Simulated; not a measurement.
**LiAlO₂ (R-3m, No. 166; structure not from a measured cell)**

Computed with LDA (PAW).

Numerical settings: plane-wave cutoff 500 eV, 16×16×16 k mesh, gaussian smearing 0.02 eV, scalar-relativistic PAW data made under PBE.

Cell (relaxed at this level):

```
AlLiO2
1.0
    1.38620     0.80032     4.64796
   -1.38620     0.80032     4.64796
    0.00000    -1.60065     4.64796
Li Al O
1 1 2
Direct
  0.00000   0.00000   0.00000
  0.50000   0.50000   0.50000
  0.23936   0.23936   0.23936
  0.76064   0.76064   0.76064
```

For LiAlO₂ (R-3m, No. 166; structure not from a measured cell), the band gap comes out as 6.85 eV (on the SCF k mesh).

Note: the relaxation could not lower the start's symmetry, so the cell can be a saddle point above a distorted one.

Computed values are for the static lattice.

The result took about 60 core-seconds (a rough figure).
